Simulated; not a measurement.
Base system: CdTe in the zinc blende structure (space group F-43m, No. 216; a = 6.4892 Å).

Perturbation: Hg takes the place of Te on all its sites, then cell and atoms are relaxed.

Levels (PAW): PBEsol (420 eV, spin-orbit coupling left out); r2SCAN (500 eV, scalar-relativistic without spin-orbit coupling).

The geometry is relaxed with PBEsol.

```
Quantity           Value
---------------  -------
PBEsol pressure  0.0 GPa
```

With r2SCAN at the same geometry, the pressure goes from zero to 0.8 GPa.

Single points use the geometry relaxed with PBEsol. Their cutoffs differ, which shifts pressures a little. Stability against distortions was not tested. As relaxed here, CdHg is a hypothetical phase, not in the database extracts checked.
